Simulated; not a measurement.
Start of a relaxation of Co, three planes-slab on Bi-slab (a run towards one local minimum of the spacing) (layers strained to one cell; started ferromagnetic):

```xyz
63
Lattice="8.8595 0.0000 0.0000 -4.4298 7.6726 0.0000 0.0000 0.0000 33.8660" Properties=species:S:1:pos:R:3 pbc="T T T"
Bi     0.0000     0.0000     9.0000
Bi    -2.2149     3.8363     9.0000
Bi     4.4298     0.0000     9.0000
Bi     2.2149     3.8363     9.0000
Bi     0.0000     2.5575    10.6000
Bi    -2.2149     6.3938    10.6000
Bi     4.4298     2.5575    10.6000
Bi     2.2149     6.3938    10.6000
Bi     2.2149     1.2788    12.9000
Bi     0.0000     5.1151    12.9000
Bi     6.6447     1.2788    12.9000
Bi     4.4298     5.1151    12.9000
Bi     0.0000     0.0000    14.5000
Bi    -2.2149     3.8363    14.5000
Bi     4.4298     0.0000    14.5000
Bi     2.2149     3.8363    14.5000
Bi     0.0000     2.5575    16.8000
Bi    -2.2149     6.3938    16.8000
Bi     4.4298     2.5575    16.8000
Bi     2.2149     6.3938    16.8000
Bi     2.2149     1.2788    18.4000
Bi     0.0000     5.1151    18.4000
Bi     6.6447     1.2788    18.4000
Bi     4.4298     5.1151    18.4000
Co     0.6815     2.7543    20.8660
Co     0.0000     5.1151    20.8660
Co    -0.6815     7.4759    20.8660
Co     3.0668     2.1641    20.8660
Co     2.3853     4.5249    20.8660
Co     1.7038     6.8857    20.8660
Co     5.4520     1.5739    20.8660
Co     4.7705     3.9347    20.8660
Co     4.0890     6.2955    20.8660
Co     7.8373     0.9837    20.8660
Co    -1.7038     3.3445    20.8660
Co    -2.3853     5.7053    20.8660
Co     1.3630     0.3935    20.8660
Co     1.7038     1.7706    22.8660
Co     1.0223     4.1314    22.8660
Co     0.3407     6.4922    22.8660
Co     4.0890     1.1804    22.8660
Co     3.4075     3.5412    22.8660
Co     2.7260     5.9020    22.8660
Co     6.4743     0.5902    22.8660
Co     5.7928     2.9510    22.8660
Co     5.1113     5.3118    22.8660
Co     0.0000     0.0000    22.8660
Co    -0.6815     2.3608    22.8660
Co    -1.3630     4.7216    22.8660
Co    -2.0445     7.0824    22.8660
Co     0.6815     2.7543    24.8660
Co     0.0000     5.1151    24.8660
Co    -0.6815     7.4759    24.8660
Co     3.0668     2.1641    24.8660
Co     2.3853     4.5249    24.8660
Co     1.7038     6.8857    24.8660
Co     5.4520     1.5739    24.8660
Co     4.7705     3.9347    24.8660
Co     4.0890     6.2955    24.8660
Co     7.8373     0.9837    24.8660
Co    -1.7038     3.3445    24.8660
Co    -2.3853     5.7053    24.8660
Co     1.3630     0.3935    24.8660
```
Starting moments (μB, in the order of the record's atoms Bi Bi Bi Bi Bi Bi Bi Bi Bi Bi Bi Bi Bi Bi Bi Bi Bi Bi Bi Bi Bi Bi Bi Bi Co Co Co Co Co Co Co Co Co Co Co Co Co Co Co Co Co Co Co Co Co Co Co Co Co Co Co Co Co Co Co Co Co Co Co Co): 0.0 0.0 0.0 0.0 0.0 0.0 0.0 0.0 0.0 0.0 0.0 0.0 0.0 0.0 0.0 0.0 0.0 0.0 0.0 0.0 0.0 0.0 0.0 0.0 1.7 1.7 1.7 1.7 1.7 1.7 1.7 1.7 1.7 1.7 1.7 1.7 1.7 1.7 1.7 1.7 1.7 1.7 1.7 1.7 1.7 1.7 1.7 1.7 1.7 1.7 1.7 1.7 1.7 1.7 1.7 1.7 1.7 1.7 1.7 1.7.

Computed with PBE+D3(BJ) (plane waves to 420 eV, PAW). Scalar-relativistic, without spin–orbit coupling. Its k-point mesh 4×4×1, Fermi–Dirac width 0.05 eV. A dipole correction is on.

Held fixed: the whole cell; x and y of atoms 38, 39, 40, 41, 42, 43, 44, 45, 46, 47, 48, 49, 50, 51, 52, 53, 54, 55, 56, 57, 58, 59, 60, 61, 62, 63 are held; free forces relaxed under 0.02 eV/Å.

Task: What does it relax into, and how much energy is released?

Result: The energy falls by 0.514 eV, and the end has space group P3, which the start had and the run cannot lower; the largest move of an atom within the cell is 0.241 Å (Bi2).

```xyz
63
Lattice="8.8595 0.0000 0.0000 -4.4298 7.6726 0.0000 0.0000 0.0000 33.8660" Properties=species:S:1:pos:R:3 pbc="T T T"
Bi     0.0000     0.0000     8.7673
Bi    -2.2064     3.8451     8.7589
Bi     4.4331    -0.0117     8.7589
Bi     2.2031     3.8392     8.7589
Bi    -0.0021     2.5565    10.4553
Bi    -2.2147     6.3962    10.4553
Bi     4.4298     2.5575    10.4265
Bi     2.2168     6.3925    10.4553
Bi     2.2263     1.2935    12.8235
Bi     0.0000     5.1151    12.8358
Bi     6.6262     1.2813    12.8235
Bi     4.4368     5.0978    12.8235
Bi     0.0000     0.0000    14.4930
Bi    -2.2132     3.8343    14.5588
Bi     4.4272    -0.0004    14.5588
Bi     2.2158     3.8387    14.5588
Bi     0.0159     2.5314    16.7799
Bi    -2.2455     6.3931    16.7799
Bi     4.4298     2.5575    16.7827
Bi     2.2296     6.4207    16.7799
Bi     2.2225     1.2660    18.5526
Bi     0.0000     5.1151    18.4404
Bi     6.6519     1.2918    18.5526
Bi     4.4149     5.1148    18.5526
Co     0.6877     2.7547    20.8792
Co     0.0000     5.1151    20.9721
Co    -0.6857     7.4773    20.8885
Co     3.0773     2.1850    20.9303
Co     2.3886     4.5277    20.8885
Co     1.7003     6.8908    20.8792
Co     5.4286     1.5726    20.9303
Co     4.7833     3.9151    20.9303
Co     4.0837     6.3173    20.9335
Co     7.8589     0.9774    20.9335
Co    -1.7029     3.3402    20.8885
Co    -2.3880     5.6997    20.8792
Co     1.3468     0.3779    20.9335
Co     1.7038     1.7706    22.8928
Co     1.0223     4.1314    22.9000
Co     0.3408     6.4922    22.9000
Co     4.0890     1.1804    22.9053
Co     3.4075     3.5412    22.9053
Co     2.7260     5.9020    22.8990
Co     6.4743     0.5902    22.8928
Co     5.7928     2.9510    22.9053
Co     5.1113     5.3118    22.8928
Co     0.0000     0.0000    22.9188
Co    -0.6815     2.3608    22.8990
Co    -1.3630     4.7216    22.9000
Co    -2.0445     7.0824    22.8990
Co     0.6815     2.7543    24.8823
Co     0.0000     5.1151    24.8788
Co    -0.6815     7.4759    24.8817
Co     3.0668     2.1641    24.8824
Co     2.3853     4.5249    24.8817
Co     1.7038     6.8857    24.8823
Co     5.4520     1.5739    24.8824
Co     4.7705     3.9347    24.8824
Co     4.0890     6.2955    24.8823
Co     7.8373     0.9837    24.8823
Co    -1.7038     3.3445    24.8817
Co    -2.3853     5.7053    24.8823
Co     1.3630     0.3935    24.8823
```
Starting moments (μB, in the order of the record's atoms Bi Bi Bi Bi Bi Bi Bi Bi Bi Bi Bi Bi Bi Bi Bi Bi Bi Bi Bi Bi Bi Bi Bi Bi Co Co Co Co Co Co Co Co Co Co Co Co Co Co Co Co Co Co Co Co Co Co Co Co Co Co Co Co Co Co Co Co Co Co Co Co): 0.0 0.0 0.0 0.0 0.0 0.0 0.0 0.0 0.0 0.0 0.0 0.0 0.0 0.0 0.0 0.0 0.0 0.0 0.0 0.0 0.0 0.0 0.0 0.0 1.7 1.7 1.7 1.7 1.7 1.7 1.7 1.7 1.7 1.7 1.7 1.7 1.7 1.7 1.7 1.7 1.7 1.7 1.7 1.7 1.7 1.7 1.7 1.7 1.7 1.7 1.7 1.7 1.7 1.7 1.7 1.7 1.7 1.7 1.7 1.7.
